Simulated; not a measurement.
The reference is YN in the rock salt structure (space group Fm-3m, No. 225; a = 4.820 Å). Axes: x, y, z lie along the cube axes.

Computed with Kohn–Sham DFT with the LDA functional, run with PAW and 420 eV plane waves, no SOC.

Strains are applied to the cell and any free atomic positions relax.

One change was made to it. Results:

| quantity | base | after |
|---|---|---|
| pressure (mean of the normal stresses, compression positive) | 0.0 GPa | 6.3 GPa |
| energy relative to the base (free energy F) | 0 meV/atom | +17 meV/atom |
| shortest interatomic distance | 2.410 Å | 2.338 Å |

What was done to the base?
(A) uniaxial strain ε_zz = +2.00 %
(B) uniaxial strain ε_zz = −3.00 %
(C) uniaxial strain ε_zz = +0.50 %
(D) uniaxial strain ε_zz = −1.00 %
(E) uniaxial strain ε_zz = +3.00 %

B, uniaxial strain ε_zz = −3.00 %. For comparison, the energy relative to the base in the other runs: uniaxial strain ε_zz = +3.00 % gives +13 meV/atom; uniaxial strain ε_zz = +0.50 % gives +0.4 meV/atom; uniaxial strain ε_zz = +2.00 % gives +6.1 meV/atom; uniaxial strain ε_zz = −1.00 % gives +1.7 meV/atom.

A case with no gap was solved on a k-mesh chosen for an insulator, which is coarse for it. Stability against distortions was not tested. All final runs are without spin polarisation.
